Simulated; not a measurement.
## BaFI (P4/nmm, No. 129)

These are HSE06 (plane waves, PAW) values and carry that method's errors.

Run with plane-wave cutoff 460 eV, 6×6×4 k mesh (along the axes of the cell as run), Fermi–Dirac smearing 0.01 eV, scalar-relativistic PAW data made under PBE.

Cell: measured lattice: a = b = 4.654 Å, c = 7.962 Å, α = β = γ = 90.00°.

For BaFI (P4/nmm, No. 129), the band gap comes out as 4.97 eV (on the SCF k mesh).

Note: cell and atoms aren't relaxed at this level (largest force component 0.04 eV/Å, pressure 0.6 GPa).

Spin–orbit coupling is not included.

The computed numbers hold no vibrational or temperature effects.

The program is an electronic-structure code.
